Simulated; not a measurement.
An input (PBE, without spin-orbit coupling, earlier PAW set):

Input:
```yaml
crystal:
  lattice:
    - [3.2161235627, 0, 0]
    - [0, 4.5482855606, 0]
    - [0, 0, 24.648370688]
  atoms:
    - { symbol: P, position: [0.75, 0.5, 0.3042797471] }
    - { symbol: B, position: [0.25, 0.25, 0.3042797471] }
    - { symbol: P, position: [1.25, 1, 0.3695198314] }
    - { symbol: B, position: [0.75, 0.75, 0.3695198314] }
    - { symbol: P, position: [1.75, 1.5, 0.4347599157] }
    - { symbol: B, position: [1.25, 1.25, 0.4347599157] }
    - { symbol: P, position: [2.25, 2, 0.5] }
    - { symbol: B, position: [1.75, 1.75, 0.5] }
    - { symbol: P, position: [2.75, 2.5, 0.5652400843] }
    - { symbol: B, position: [2.25, 2.25, 0.5652400843] }
    - { symbol: P, position: [3.25, 3, 0.6304801686] }
    - { symbol: B, position: [2.75, 2.75, 0.6304801686] }
    - { symbol: P, position: [3.75, 3.5, 0.6957202529] }
    - { symbol: B, position: [3.25, 3.25, 0.6957202529] }
basis: { ecutwfc: 420, ecutrho_ratio: 4, xc_grid: 2, fft_grid_basis: typed }
kpoints: { mp_grid: { grid: [10, 7, 1] } }
hamiltonian:
  xc: pbe
  dispersion: none
  pseudopotentials: { paw: { folder: ./paw }, kind: paw }
scf: { occupations: { method: fermi_dirac, width: 0.05 }, convergence: { dr2_threshold: 0.0000000014 } }
relax: { f_tol: 0.01, max_steps: 50 }
output: { forces: true, stress: true }
checkpoint: { write: state.ck, write_every: 1000 }
```

Question: Which symmetry and how many k-points will the program report, and about how many plane waves at Γ?

Answer: Space group Pmm2 (ITA 25) with 4 operations, k-points 24 of 70, and 7107 plane waves at Γ.

Whether these cells are dynamically stable was not tested. The cell was made from BP in the zinc blende structure (space group F-43m, No. 216) by this change: a free-standing slab of 7 layers (14 atoms, 2 a layer) is cut normal to [110], with 15 Å of vacuum and the in-plane cell held at bulk.
